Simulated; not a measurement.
A geometry from early in the relaxation of the (111)B surface of zinc-blende CdTe, Te-terminated, 2x2 with 2 F on 4 top atoms (bottom of the slab: 2 H on 4 bottom sites).

Host crystal: zinc-blende CdTe, with a band gap (PBE, scalar-relativistic without spin-orbit coupling).

```yaml
crystal:
  lattice:
    - [9.36209, 0.00000, 0.00000]
    - [-4.68105, 8.10781, 0.00000]
    - [0.00000, 0.00000, 32.50000]
  atoms:
    - { symbol: Cd, position: [0.33540, 0.16488, 0.30239] }
    - { symbol: Cd, position: [0.83115, 0.16908, 0.31249] }
    - { symbol: Cd, position: [0.33101, 0.66876, 0.31264] }
    - { symbol: Cd, position: [0.83520, 0.66452, 0.30249] }
    - { symbol: Te, position: [0.16744, 0.33233, 0.33475] }
    - { symbol: Te, position: [0.66580, 0.33381, 0.33699] }
    - { symbol: Te, position: [0.16601, 0.83439, 0.33702] }
    - { symbol: Te, position: [0.66766, 0.83260, 0.33484] }
    - { symbol: Cd, position: [0.16667, 0.33333, 0.42434] }
    - { symbol: Cd, position: [0.66667, 0.33333, 0.42434] }
    - { symbol: Cd, position: [0.16667, 0.83333, 0.42434] }
    - { symbol: Cd, position: [0.66667, 0.83333, 0.42434] }
    - { symbol: Te, position: [0.00000, 0.00000, 0.45375] }
    - { symbol: Te, position: [0.50000, 0.00000, 0.45375] }
    - { symbol: Te, position: [0.00000, 0.50000, 0.45375] }
    - { symbol: Te, position: [0.50000, 0.50000, 0.45375] }
    - { symbol: Cd, position: [0.99874, 0.99806, 0.54251] }
    - { symbol: Cd, position: [0.49913, 0.99762, 0.54198] }
    - { symbol: Cd, position: [0.00130, 0.50200, 0.54131] }
    - { symbol: Cd, position: [0.50091, 0.50236, 0.54187] }
    - { symbol: Te, position: [0.33557, 0.17097, 0.57181] }
    - { symbol: Te, position: [0.83557, 0.17127, 0.57195] }
    - { symbol: Te, position: [0.33105, 0.66220, 0.57112] }
    - { symbol: Te, position: [0.83126, 0.66239, 0.57094] }
    - { symbol: Cd, position: [0.32366, 0.14764, 0.66032] }
    - { symbol: Cd, position: [0.82383, 0.14734, 0.66029] }
    - { symbol: Cd, position: [0.34277, 0.68509, 0.66036] }
    - { symbol: Cd, position: [0.84246, 0.68536, 0.66041] }
    - { symbol: Te, position: [0.16799, 0.33617, 0.68710] }
    - { symbol: Te, position: [0.66811, 0.33604, 0.68706] }
    - { symbol: Te, position: [0.16542, 0.83083, 0.69111] }
    - { symbol: Te, position: [0.66539, 0.83079, 0.69126] }
    - { symbol: H, position: [0.33316, 0.16671, 0.25035] }
    - { symbol: H, position: [0.83325, 0.66689, 0.25042] }
    - { symbol: F, position: [0.16679, 0.33348, 0.74692] }
    - { symbol: F, position: [0.66673, 0.33353, 0.74687] }
```

Model: 36-atom slab, 16.2 Å thick at the start with caps and adatoms, 3x3x1 mesh, Fermi-Dirac 0.025 eV, dipole correction, one frame; no symmetry held; no spin, no spin-orbit, no U.

### Question
Which of the free atoms feel forces over three tenths of the largest in PBE, and what are they? Held atoms (counted from 1): 9, 10, 11, 12, 13, 14, 15, 16.

### Answer


```
atom  Fx (eV/Å)     Fy     Fz
----  ---------  -----  -----
Cd3       -0.08   0.05   0.55
Cd2       -0.08   0.04   0.54
H33       -0.01   0.00  -0.39
H34       -0.01   0.01  -0.38
Te32       0.00  -0.12   0.34
Te31       0.00  -0.12   0.33
Cd27       0.00   0.27  -0.08
Cd28       0.00   0.26  -0.08
Te30       0.00   0.03  -0.22
Te29       0.00   0.04  -0.21
Cd1        0.14  -0.08  -0.04
Cd4        0.14  -0.08  -0.04
```
